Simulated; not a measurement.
```yaml
crystal:
  lattice:
    - [5.66432, 0.00000, 0.00000]
    - [0.00000, 5.66432, 0.00000]
    - [0.00000, 0.00000, 11.23350]
  atoms:
    - { symbol: Cu, position: [0.00000, 0.00000, 0.99894] }
    - { symbol: Cu, position: [0.50000, 0.50000, 0.50106] }
    - { symbol: Cu, position: [0.00000, 0.50000, 0.25000] }
    - { symbol: Cu, position: [0.50000, 0.00000, 0.75000] }
    - { symbol: Ga, position: [0.00000, 0.00000, 0.50027] }
    - { symbol: Ga, position: [0.50000, 0.50000, 0.99973] }
    - { symbol: Ga, position: [0.50000, 0.00000, 0.25000] }
    - { symbol: Al, position: [0.00000, 0.50000, 0.75000] }
    - { symbol: Se, position: [0.25215, 0.25214, 0.62674] }
    - { symbol: Se, position: [0.75618, 0.75043, 0.12456] }
    - { symbol: Se, position: [0.75214, 0.24785, 0.87326] }
    - { symbol: Se, position: [0.25043, 0.74382, 0.37544] }
    - { symbol: Se, position: [0.24382, 0.24957, 0.12456] }
    - { symbol: Se, position: [0.74785, 0.74786, 0.62674] }
    - { symbol: Se, position: [0.74957, 0.25618, 0.37544] }
    - { symbol: Se, position: [0.24786, 0.75215, 0.87326] }
```

Level of theory: PBE (plane waves to 420 eV, PAW). No spin–orbit coupling; PBE gaps are too small against experiment. Its k-point mesh 4×4×2, Fermi–Dirac width 0.01 eV.

Q: Give the composition and order of this alloy cell, and its volume, bond lengths and gap.

A: A 16-atom cell of Cu(Ga,Al)Se2 started in the chalcopyrite structure, site fractions Ga 0.750, Al 0.250, short-range order -0.33 among the nearest mixed sites of the first mixed sublattice (0 is random, a negative value favours unlike neighbours), space group P-4 at the end, an ordered arrangement that its symmetry holds.
The volume per atom is 22.53 Å³, the Cu–Se bonds (within 1.22 times the sum of covalent radii) is 2.432 Å on average, from 2.428 to 2.436 (16) and the Ga–Se bonds (within 1.22 times the sum of covalent radii) comes out as 2.468 Å on average, from 2.467 to 2.469 (12). The Al–Se bonds (within 1.22 times the sum of covalent radii) is 2.435 Å on average, from 2.435 to 2.435 (4) and the PBE gap over the mesh and listed points off it is 0.18 eV.
